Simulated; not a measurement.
The parent structure is Ni in the fcc (Cu type) structure (space group Fm-3m, No. 225; a = 3.479 Å; ferromagnetic; relaxed with 0.1 eV smearing). Axes: x, y, z lie along the cube axes.

Method: r2SCAN/PAW, no SOC.

A first run, uniaxial strain ε_xx = −1.29 %, gives secant values C11 ≈ 320 GPa and C12 ≈ 180 GPa from its stress. A second run applies biaxial strain +2.25 %, plane normal [001], relaxed out of plane.

Task: What does linear elasticity predict for −ε⊥/ε∥ in the second run, and what does the run give?

Result: Linear elasticity: 2 C12/C11 = 1.12. The run gives 1.15; the two agree within the rounding of C11 and C12.

Only ferromagnetic order, nickel's known ground state, was run. Stability against distortions was not tested.
